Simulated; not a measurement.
A structure of rock-salt TiN (0 0 1) on 3C silicon carbide (0 0 1) (film strained to the substrate, faces as cut) off equilibrium:

```yaml
crystal:
  lattice:
    - [3.09713, 0.00000, 0.01791]
    - [0.00000, 3.09713, 0.00256]
    - [-0.87347, 1.56655, 25.36802]
  atoms:
    - { symbol: C, position: [0.09274, 0.41381, 0.07486] }
    - { symbol: C, position: [0.11690, 0.33982, 0.24850] }
    - { symbol: C, position: [0.60436, 0.87916, 0.16191] }
    - { symbol: C, position: [0.15464, 0.24218, 0.42082] }
    - { symbol: C, position: [0.63397, 0.79473, 0.33503] }
    - { symbol: Si, position: [0.09561, 0.89156, 0.12079] }
    - { symbol: Si, position: [0.58676, 0.41634, 0.03483] }
    - { symbol: Si, position: [0.12367, 0.81797, 0.29176] }
    - { symbol: Si, position: [0.60755, 0.35754, 0.20599] }
    - { symbol: Si, position: [0.17869, 0.71532, 0.46358] }
    - { symbol: Si, position: [0.64360, 0.27310, 0.37718] }
    - { symbol: N, position: [0.52893, 0.55218, 0.63713] }
    - { symbol: N, position: [0.99650, 0.09649, 0.55883] }
    - { symbol: N, position: [0.56475, 0.46723, 0.80152] }
    - { symbol: N, position: [0.04958, 0.00590, 0.71957] }
    - { symbol: N, position: [0.58214, 0.40274, 0.96765] }
    - { symbol: N, position: [0.07367, 0.93460, 0.88361] }
    - { symbol: Ti, position: [0.03105, 0.05086, 0.63745] }
    - { symbol: Ti, position: [0.51795, 0.60147, 0.55609] }
    - { symbol: Ti, position: [0.06470, 0.96775, 0.80043] }
    - { symbol: Ti, position: [0.55025, 0.50572, 0.71928] }
    - { symbol: Ti, position: [0.08172, 0.90778, 0.96138] }
    - { symbol: Ti, position: [0.57348, 0.43596, 0.88141] }
```

Level of theory: PBE (plane waves to 420 eV, PAW). No spin–orbit coupling; the runs are not spin-polarised. Its k-point mesh 10×10×1, Fermi–Dirac width 0.05 eV.

Question: What forces act on the atoms (eV/Å, in the order given), and what is the pressure?

Answer: 
```csv
atom,Fx,Fy,Fz
C1,0.034,-0.187,1.231
C2,-0.023,-0.092,-0.089
C3,-0.079,-0.125,0.570
C4,-0.358,-0.139,-0.560
C5,-0.059,-0.025,-0.669
Si6,0.072,0.058,-1.246
Si7,-0.255,0.005,1.290
Si8,0.080,-0.050,0.286
Si9,0.100,0.016,-0.093
Si10,-0.097,0.157,-0.299
Si11,0.135,-0.162,0.873
N12,-0.020,-0.009,0.116
N13,0.233,0.213,-0.283
N14,-0.009,0.020,-0.397
N15,-0.001,0.047,0.050
N16,0.098,0.082,-1.085
N17,0.010,0.008,-0.264
Ti18,-0.025,0.013,-0.007
Ti19,0.256,-0.082,0.062
Ti20,-0.053,0.048,0.441
Ti21,-0.105,0.074,0.128
Ti22,0.088,0.081,-0.629
Ti23,-0.023,0.049,0.570
```

Pressure: -2.83 GPa.
